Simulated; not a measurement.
N2 on monolayer 1H WS2, one in a 3x3 cell, energies for each (79.2 Å²). Energies are against N2(g), without zero-point or thermal terms; each row is named by its start.

Host crystal: monolayer 1H WS2, with a band gap (PBE, scalar-relativistic without spin-orbit coupling).

Level of theory: PBE with D3(BJ) dispersion (plane waves to 420 eV, PAW).

Model: 29-atom slab, 2x2x1 mesh, Fermi-Dirac 0.01 eV, dipole correction, 1 atoms held, the rest relaxed; each run with such symmetry as its start has; no spin, no spin-orbit, no U.

A negative adsorption energy means that the adsorbate is more stable on the surface than in its reference. Starts that drift may end in the same place. Heights count from the host atoms within 0.3 Å of the top one.

```
starting site            E_ads (eV)  height (Å)  nearest host atom (Å)                     bonded to  change of the vacuum step (eV)  lateral drift (Å)
-----------------------  ----------  ----------  ---------------------  ----------------------------  ------------------------------  -----------------
top S                         -0.10        3.31                 S 3.48  none within bonding distance                           -0.01                1.1
over W at depth 1.6 Å         -0.10        3.01                 S 3.53  none within bonding distance                           -0.01                0.0
hollow S-S-S                  -0.11        3.12                 S 3.61  none within bonding distance                           -0.01                0.0
bridge S-S (span 3.2 Å)       -0.12        3.16                 S 3.60  none within bonding distance                           -0.02                0.7
```
